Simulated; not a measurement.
```yaml
crystal:
  lattice:
    - [3.87341, 0.00000, 0.00000]
    - [-1.93670, 3.35447, 0.00000]
    - [0.00000, 0.00000, 29.08000]
  atoms:
    - { symbol: S, position: [0.66667, 0.33333, 0.31290] }
    - { symbol: In, position: [0.33333, 0.66667, 0.35392] }
    - { symbol: In, position: [0.33333, 0.66667, 0.45034] }
    - { symbol: S, position: [0.66667, 0.33333, 0.49163] }
    - { symbol: Te, position: [0.00000, 0.00000, 0.58838] }
    - { symbol: Pt, position: [0.33333, 0.66667, 0.63798] }
    - { symbol: Te, position: [0.66667, 0.33333, 0.68857] }
```

Level of theory: PBE+D3(BJ) (plane waves to 420 eV, PAW). No spin–orbit coupling; with elements this heavy it can move edges by tenths of an eV. Its k-point mesh 12×12×1, Fermi–Dirac width 0.05 eV. A dipole correction is on.

### Question
Name the layers and their stacking, and give its binding, gap and work functions.

### Answer
PtTe2 (1×1) on InS (1×1), started at parallel, shifted by (1/3,2/3) (PtTe2 octahedral (1T); facing atoms over hollows or bridges; InS a predicted or substrate-bound sheet, here free; layers strained to one cell).
The step of the vacuum level across the stack (top less bottom) is -0.20 eV and the in-plane strain of PtTe2 against the same sheet relaxed alone comes out as -2.5 %. The interaction energy of the frozen layers is -24.6 meV/Å², the interaction energy without the D3 term at this geometry comes out as +6.2 meV/Å² and the work functions of the lower and upper faces comes out as 4.45 and 4.25 eV. The stack has a gap of 0.40 eV on this mesh, and the PtTe2 layer alone, frozen as in the stack, one of 0.33 eV. The work functions are therefore counted from a Fermi level inside a gap; that of the PtTe2 layer alone is 4.26 eV.
